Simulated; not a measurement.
CdS under load (space group P6_3mc), PBE with spin-orbit coupling, rigid bands. Condition of this run: biaxial stress in the c plane of -0.8 GPa (compression positive) (the target of the relaxation). Band gap 1.22 eV, N_c = 1.31e18 cm⁻³ and N_v = 5.44e19 cm⁻³ at 300 K, conductivity masses along x (a = (4.16, 0.00, 0.00) Å; b = (-2.08, 3.60, 0.00) Å; c = (0.00, 0.00, 6.66) Å) of 0.147 mₑ (electrons) and 1.37 mₑ (holes). Take k_BT = 0.02585 eV.

Question: A film of it is 3 nm thick, with its normal along the direction named. Estimate the confinement energies in an infinite well.

Answer: ħ²π²/(2m t²) = 0.376 eV·nm²/(m/mₑ × t²) gives 284 meV for electrons and 30.5 meV for holes, so the gap would widen to about 1.53 eV. Finite barriers and nonparabolic bands lower this, and with several valleys or bands the heaviest mass along the normal sets the lowest level, not this average.

Question: Find the intrinsic carrier density and the intrinsic Fermi level.

Answer: n_i = √(N_c N_v) exp(−E_g/2k_BT) = 8.44e18 × exp(−23.60) = 4.8e8 cm⁻³. The level lies (k_BT/2) ln(N_v/N_c) = 48 meV from mid-gap (positive towards the conduction band). Each 0.1 eV added to the gap lowers n_i by a factor of 6.9.

Question: What thermal injection velocity √(2k_BT/πm) limits a ballistic channel along the direction named?

Answer: 1.40e7 cm/s for electrons and 4.60e6 cm/s for holes, a ratio of √(m_h/m_e) = 3.05, for dilute carriers.

Rigid bands with the computed gap; masses take one relaxation time for all states. Geometry: cell and atoms relaxed with PBEsol.
